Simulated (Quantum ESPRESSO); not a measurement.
How a calculation on MnF2 (P4_2/mnm, 6 atoms in the cell) responds to its settings

```xyz
6
Lattice="4.8731 0.0000 0.0000 0.0000 4.8731 0.0000 0.0000 0.0000 3.3104" Properties=species:S:1:pos:R:3 pbc="T T T"
Mn     2.4365     2.4365     1.6552
Mn     0.0000     0.0000     0.0000
F      3.3876     3.3876     0.0000
F      1.4855     1.4855     0.0000
F      3.9220     0.9511     1.6552
F      0.9511     3.9220     1.6552
```
Moments meant for the start (each program seeds them in its own way; μB, in the order of the atoms Mn Mn F F F F): 4.0 4.0 0.0 0.0 0.0 0.0.

Base run A: PBEsol+U, PseudoDojo standard norm-conserving (PBESOL) pseudopotentials (Quantum ESPRESSO), self-consistent single point.

Its settings: ecutwfc = 100 Ry; occupations = smearing; smearing = gauss; degauss = 0.0036749 Ry; nspin = 2; potentials = {Mn: Mn.upf, F: F.upf}; K_POINTS = automatic 5 5 7 0 0 0; HUBBARD = atomic; U Mn-3d 3.9 eV; conv_thr = 1e-09 Ry; mixing_beta = 0.5.

The starting cell comes from a database of computed structures (which also holds hypothetical and non-ambient phases and stackings), without a prior relaxation at this level. All runs are ferromagnetic, as set by the typed start, whereas the ground state of rutile-type MnF2 is antiferromagnetic; that order was not run here. With U or open f shells several self-consistent states can exist.

Run A gave: pressure (GPa) 2.98; largest force (eV/Å) 0.009; gap on the mesh (eV) 2.154; size of the net moment (μB/atom) 1.67; k-points 24.

Runs (B, C and D all use plain PBE without a U, and PseudoDojo stringent PBE pseudopotentials, in place of A's PBEsol+U and standard PBEsol ones):
- B: ecutwfc: 100 Ry → 130 Ry; K_POINTS: automatic 5 5 7 0 0 0 → automatic 3 3 4 0 0 0; HUBBARD: atomic; U Mn-3d 3.9 eV → default [PBE]
- C: ecutwfc: 100 Ry → 130 Ry; K_POINTS: automatic 5 5 7 0 0 0 → automatic 3 3 5 0 0 0; HUBBARD: atomic; U Mn-3d 3.9 eV → default [PBE]
- D: ecutwfc: 100 Ry → 130 Ry; K_POINTS: automatic 5 5 7 0 0 0 → automatic 4 4 6 0 0 0; HUBBARD: atomic; U Mn-3d 3.9 eV → default [PBE]

Question: What does run C change against A?

Answer: The pressure goes from 2.98 to 3.42 GPa, the largest force goes from 0.009 to 0.013 eV/Å, the gap on the mesh goes from 2.154 to 1.150 eV and the size of the net moment stays at 1.67 μB/atom.

Question: What does run D change against A?

Answer: The pressure goes from 2.98 to 3.42 GPa, the largest force goes from 0.009 to 0.014 eV/Å, the gap on the mesh goes from 2.154 to 1.150 eV and the size of the net moment stays at 1.67 μB/atom.

```
run  pressure (GPa)  largest force (eV/Å)  gap on the mesh (eV)  size of the net moment (μB/atom)  k-points
---  --------------  --------------------  --------------------  --------------------------------  --------
A              2.98                 0.009                 2.154                              1.67        24
B              3.43                 0.014                 1.149                              1.67         9
C              3.42                 0.013                 1.150                              1.67         9
D              3.42                 0.014                 1.150                              1.67        24
```
